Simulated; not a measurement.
## Equilibrium volume per atom of Al₂O₃ (C2/m, No. 12, 10 atoms in the cell; start mp-7048; a measured phase of this formula has another space group) at several levels of theory

No measured value is used here.

```json
[
 {"level (code)": "LDA", "value (Å³/atom)": "…"},
 {"level (code)": "PBE", "value (Å³/atom)": "9.66"},
 {"level (code)": "PBEsol", "value (Å³/atom)": "9.42"},
 {"level (code)": "PBE-D3(BJ)", "value (Å³/atom)": "9.47"},
 {"level (code)": "PBE-D4", "value (Å³/atom)": "9.45"}
]
```

Problem. Fill in the missing entries.

Solution. 
- LDA, value (Å³/atom): 9.16

LDA, PBE, PBEsol, PBE-D3(BJ), PBE-D4: the relaxation could not lower the start's symmetry, so the cell can be a saddle point above a distorted one. The program's density-functional and Hartree–Fock values are scalar-relativistic unless marked +SOC, with PAW data made under PBE.

A start named mp-… is a Materials Project structure, which need not be a measured phase.
